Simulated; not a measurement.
Worked example: zone-centre phonon calculation of Ge₃Rh (I4/mmm, 4 atoms in the cell).

Method of the run: LDA (PW92), PAW files made with PBE (plane waves).

```yaml
crystal:
  lattice:
    - [-2.12256, 2.12256, 3.73766]
    - [2.12256, -2.12256, 3.73766]
    - [2.12256, 2.12256, -3.73766]
  atoms:
    - { symbol: Ge, position: [0.75000, 0.25000, 0.50000] }
    - { symbol: Ge, position: [0.25000, 0.75000, 0.50000] }
    - { symbol: Ge, position: [0.50000, 0.50000, 0.00000] }
    - { symbol: Rh, position: [0.00000, 0.00000, 0.00000] }
```

Reference input (self-consistent single point, DFT, LDA (PW92), plane waves, PAW files made with PBE): kpoints.mp_grid.grid = 8 8 8; hamiltonian.xc = lda; hamiltonian.pseudopotentials = {kind: paw} (the program's default PAW files); scf.occupations.method = gaussian; scf.occupations.width = 0.05 eV. This run's input differs from it in these lines:

```diff
@@ -17,6 +17,4 @@
   occupations: { method: gaussian, width: 0.05 }
-output:
-  forces: true
-  eigenvalues: true
-  stress: true
+phonons:
+  method: dfpt
```

Log, with long lists cut:

```
SCF iter   1: F=—  HF=-18926.900868 eV  |F-HF|=—  |Δ(HF+E_count)|=         —  Δρ=1.12e-1  dr2=1.36e1  ethr=3.10e-3  ⟨swp⟩=5.2  Hψ=11636  notcnv=0  defer=1
all-band conjugate gradients solve this SCF's bands
preconditioner: auto → Kerker (q_TF=auto, 2.669 Å⁻¹)
SCF iter   2: F=—  HF=-18925.724607 eV  |F-HF|=—  |Δ(HF+E_count)|=    1.18e0  Δρ=5.08e-2  dr2=3.08e0  ethr=3.10e-3  ⟨swp⟩=2.0  Hψ=5070  notcnv=0  defer=158
   [... lines left out ...]
SCF iter   9: F=—  HF=-18925.387816 eV  |F-HF|=—  |Δ(HF+E_count)|=   2.18e-6  Δρ=4.85e-6  dr2=2.20e-8  ethr=2.79e-10  ⟨swp⟩=2.0  Hψ=5689  notcnv=0  defer=158
SCF iter  10: F=—  HF=-18925.387816 eV  |F-HF|=—  |Δ(HF+E_count)|=   1.87e-8  Δρ=1.87e-6  dr2=3.66e-9  ethr=3.73e-11  ⟨swp⟩=2.0  Hψ=5516  notcnv=0  defer=158
SCF iter  11: F=—  HF=-18925.387816 eV  |F-HF|=—  |Δ(HF+E_count)|=  8.15e-10  Δρ=4.33e-7  dr2=1.81e-10  ethr=6.21e-12  ⟨swp⟩=2.0  Hψ=4257  notcnv=0  defer=158
SCF iter  12: F=-18925.387816 eV  HF=-18925.387816 eV  |F-HF|=3.64e-12  |Δ(HF+E_count)|=  4.00e-11  Δρ=9.93e-8  dr2=7.73e-12  ethr=1.00e-12  ⟨swp⟩=9.2  Hψ=17316  notcnv=0
SCF 1 converged in 12 iterations: F = -18925.387816 eV  dr2 = 7.73e-12
DFPT response loops at Γ: preconditioner auto → Kerker (q_TF=auto, 2.669 Å⁻¹) (partly filled bands, converged f_vac=0.000) …
Free energy (F): -18925.387816 eV
Internal energy: -18925.385209 eV  (E = F + TS)
E sigma→0 (E₀):  -18925.386512 eV
Entropy (-TS):   -0.002607 eV (-0.652 meV/atom)
Fermi energy:    13.563914 eV
--- Phonons (Γ-DFPT): 6 representative perturbations + reference, on 95 of 512 k-points (Σ response iterations 18) ---
  k mesh reduced under 4 symmetry operations, with k and −k counted as one. Each operation leaves every solved displacement unchanged or reverses it
  ASR residual: 6.137e-5 → 0.000e0 eV/Å²; symmetrization residual: 1.317e-5 eV/Å²
  ASR residual per site (eV/Å²): 2.88e-5 2.88e-5 4.66e-5 6.14e-5
  Γ frequencies (cm⁻¹): -71.56 -71.56 0.00 0.00 0.00 50.90 82.82 82.82 106.00 139.07 139.07 150.12
  non-analytic LO–TO correction: not included (Born effective charges unavailable; polar crystals: no LO–TO splitting at Γ)
```

The run converged in 12 iterations. 

Summary of the result:
| Quantity | Value |
|---|---|
| Free energy E − TS (on the zero of these files) | -18925.3878 eV |
| Fermi level (on the code's own zero) | 13.56 eV |
| Zone-centre frequencies (cm⁻¹; negative means imaginary) | -72, -72, 0, 0, 0, 51, 83, 83, 106, 139, 139, 150 |

The starting cell comes from a database of computed structures (which also holds hypothetical and non-ambient phases and stackings), without a prior relaxation at this level. Spin polarisation is off.

Cost on one core of a shared machine: roughly 70 s.

Keys are those of the program.
